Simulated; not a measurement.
## Quick settings and what they miss: Bi₂Se₃ (P1, 5 atoms in the cell)

Self-consistent single point.

```
CELL_PARAMETERS angstrom
      2.09569     1.20994     9.97623
     -2.09569     1.20994     9.97623
      0.00000    -2.41989     9.97623
ATOMIC_POSITIONS crystal
  Bi 0.39389 0.39323 0.40779
  Bi 0.61028 0.60178 0.59423
  Se 0.01145 0.98487 0.00308
  Se 0.19210 0.24410 0.21349
  Se 0.79228 0.77601 0.78140
```

Computed with LDA (PW92), PAW files made with PBE (plane waves).

Base settings: basis.ecutwfc = 420 eV; kpoints.mp_grid.grid = 4 4 4; hamiltonian.xc = lda; hamiltonian.pseudopotentials = {kind: paw} (the program's default PAW files); scf.occupations.method = fermi_dirac; scf.occupations.width = 0.05 eV.

Tight run (finer mesh or higher cutoff; not a proven limit): basis.ecutwfc: 420 eV → 590 eV; kpoints.mp_grid.grid: 4 4 4 → 6 6 6; scf.convergence.dr2_threshold: default (1e-07 eV) → 1e-09 eV. It gave gap on the k-point mesh 0.34 eV; pressure -3.35 GPa; largest force (vector length) 0.509 eV/Å.

Quick runs, as changes from the base:
- A: the base itself
- B: basis.ecutwfc: 420 eV → 295 eV; scf.occupations.width: 0.05 eV → 0.272 eV; kpoints.mp_grid.shift: default → 0.5 0.5 0.5
- C: basis.ecutwfc: 420 eV → 250 eV; kpoints.mp_grid.grid: 4 4 4 → 6 6 6; scf.occupations.method: fermi_dirac → cold; scf.occupations.width: 0.05 eV → 0.136 eV; kpoints.mp_grid.shift: default → 0.5 0.5 0.5; scf.convergence.dr2_threshold: default (1e-07 eV) → 0.0001 eV; width narrowed by the program to 0.0603 eV
- D: basis.ecutwfc: 420 eV → 335 eV; kpoints.mp_grid.grid: 4 4 4 → 2 2 2; scf.occupations.width: 0.05 eV → 0.5 eV

Energies are extrapolated to zero smearing width, which holds to low order in the width alone.

Dashes: gap of B, D, left out as unsure on this mesh or at this smearing.

Gaps are read on each run's own mesh, which may miss the band edges.

The count of work is k-points × plane waves × bands × iterations; it is no time. 

Pressures in the table are the program's without its Pulay estimate, at a fixed set of plane waves; the tight run's value above holds the estimate.

The starting cell comes from a database of computed structures (which also holds hypothetical and non-ambient phases and stackings), without a prior relaxation at this level. Its atoms were displaced at random from the sites of space group no. 166. Spin-orbit coupling is off. In the base run, with a pressure of about -3 GPa the cell is away from its equilibrium volume at this level.

```csv
run,energy less tight (meV/atom),pressure less tight (GPa),largest miss in a force vector (eV/Å),gap on the mesh less tight (eV),count of work / tight
A,-1.7,-0.13,0.042,0.004,0.15
B,48.5,-2.45,0.071,–,0.085
C,429.8,-17.54,0.020,0.076,0.21
D,225.0,2.04,0.606,–,0.023
```

Among the runs at the tight run's level, the energy misses run from 1.7 to 429.8 meV/atom.

Left out of this page: 2 runs of the series outside the window shown, repeating another row's setting, or not comparable.

Keys are those of the program.
